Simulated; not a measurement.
Base system: PbS in a hypothetical hexagonal structure (space group P6_3/mmc, No. 194; a = 4.951 Å, c = 5.916 Å). Real PbS has the rock-salt structure.

Method: PBEsol (PAW; 420 eV plane waves; scalar-relativistic without spin-orbit coupling).

One change was made to it. Results:

| quantity | base | after |
|---|---|---|
| density | 6.33 g/cm³ | 6.03 g/cm³ |
| c/a ratio | 1.195 | 1.192 |
| mean gap deformation potential ΔEg/Δln V | – | +1.5 eV |
| width of the top valence band | 2.02 eV | 1.80 eV |

### Question
What was done to the base?
(A) −2 GPa
(B) −1 GPa
(C) 3 GPa

### Answer
A, −2 GPa. For comparison, the mean gap deformation potential ΔEg/Δln V in the other runs: 3 GPa gives +1.9 eV; −1 GPa gives +1.6 eV.

With Pb present, leaving out spin-orbit coupling can shift gaps and masses markedly. Relaxations can't break the symmetry they start with, and stability was not tested. The base started in P6_3mc and relaxed to P6_3/mmc at this level.
